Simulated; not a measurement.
Results of PBE0 (PAW) for A15 Cr₃Si.

Settings: plane-wave cutoff 460 eV, 6×6×6 k mesh, Fermi–Dirac smearing 0.05 eV, no spin polarisation, scalar-relativistic PAW data made under PBE.

Cell (relaxed at this level):

```cif
data_Cr6Si2
_chemical_formula_sum 'Cr6 Si2'
_space_group_name_H-M_alt 'P 1'
_space_group_IT_number 1
_cell_length_a 4.44604
_cell_length_b 4.44604
_cell_length_c 4.44604
_cell_angle_alpha 90.000
_cell_angle_beta 90.000
_cell_angle_gamma 90.000
loop_
_space_group_symop_operation_xyz
  'x, y, z'
loop_
_atom_site_label
_atom_site_type_symbol
_atom_site_fract_x
_atom_site_fract_y
_atom_site_fract_z
_atom_site_occupancy
Cr1 Cr 0.25000 0.00000 0.50000 1
Cr2 Cr 0.50000 0.25000 0.00000 1
Cr3 Cr 0.50000 0.75000 0.00000 1
Cr4 Cr 0.75000 0.00000 0.50000 1
Cr5 Cr 0.00000 0.50000 0.75000 1
Cr6 Cr 0.00000 0.50000 0.25000 1
Si1 Si 0.50000 0.50000 0.50000 1
Si2 Si 0.00000 0.00000 0.00000 1
```

### Question
Predict the bulk modulus B0 and pressure derivative B′ of the bulk modulus.

### Answer

- bulk modulus B0 = 292 GPa
- pressure derivative B′ of the bulk modulus = 4.2

Note: the run has no spin polarisation, so it can have missed a magnetic state.

The computed numbers hold no vibrational or temperature effects.
